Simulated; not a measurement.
YN (model structure, started from the GeS type, Fm-3m, No. 225, 8 atoms in the cell), treated with r²SCAN (plane waves, PAW).

Settings: plane-wave cutoff 560 eV, 4×10×10 k mesh (along the axes of the cell as run), Fermi–Dirac smearing 0.01 eV, scalar-relativistic PAW data made under PBE.

Cell (relaxed at this level):

```cif
data_N4Y4
_chemical_formula_sum 'Y4 N4'
_space_group_name_H-M_alt 'P 1'
_space_group_IT_number 1
_cell_length_a 9.79102
_cell_length_b 3.46172
_cell_length_c 3.46172
_cell_angle_alpha 90.000
_cell_angle_beta 90.000
_cell_angle_gamma 90.000
loop_
_space_group_symop_operation_xyz
  'x, y, z'
loop_
_atom_site_label
_atom_site_type_symbol
_atom_site_fract_x
_atom_site_fract_y
_atom_site_fract_z
_atom_site_occupancy
Y1 Y 0.12500 0.25000 0.25000 1
Y2 Y 0.37500 0.75000 0.75000 1
Y3 Y 0.87500 0.75000 0.75000 1
Y4 Y 0.62500 0.25000 0.25000 1
N1 N 0.87500 0.25000 0.25000 1
N2 N 0.62500 0.75000 0.75000 1
N3 N 0.12500 0.75000 0.75000 1
N4 N 0.37500 0.25000 0.25000 1
```

Problem. What does this level give for the band gap?

Solution. 
- band gap: 0.58 eV

Spin–orbit coupling is not included.

The computed numbers hold no vibrational or temperature effects.

Computing time: very roughly 70 core-seconds.

A model structure was made by putting elements into a prototype or built by hand; here it ended with the formula and space group of a phase in our tables.
